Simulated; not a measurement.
Start of a relaxation of (SiC)2/(ZnO)2 zinc blende (110) superlattice on SiC (ZnO held in this type, which need not be the stable form):

```
CELL_PARAMETERS angstrom
      3.09705     0.00000     0.00000
      0.00000     4.37979     0.00000
      0.00000     0.00000     6.49462
ATOMIC_POSITIONS crystal
  Si 0.00000 0.00000 0.00000
  C  0.50000 0.25000 0.00000
  Si 0.50000 0.50000 0.23843
  C  0.00000 0.75000 0.23843
  Zn 0.00000 0.00000 0.48843
  O  0.50000 0.25000 0.48843
  Zn 0.50000 0.50000 0.75000
  O  0.00000 0.75000 0.75000
```

Computed with PBE (plane waves to 420 eV, PAW). Scalar-relativistic, without spin–orbit coupling. Its k-point mesh 8×6×4, Fermi–Dirac width 0.01 eV.

Held fixed: cell quantities a, b, angles; free forces relaxed under 0.02 eV/Å.

What does it relax into, and how much energy is released?

The energy falls by 1.345 eV, and the end has space group Pmn2_1, which the start had and the run cannot lower.

```
CELL_PARAMETERS angstrom
      3.09705     0.00000     0.00000
      0.00000     4.37979     0.00000
      0.00000     0.00000     6.39414
ATOMIC_POSITIONS crystal
  Si 0.00000 0.99075 0.00354
  C  0.50000 0.21726 0.01166
  Si 0.50000 0.49075 0.23489
  C  0.00000 0.71726 0.22677
  Zn 0.00000 0.99064 0.47419
  O  0.50000 0.30135 0.47495
  Zn 0.50000 0.49064 0.76424
  O  0.00000 0.80135 0.76348
```
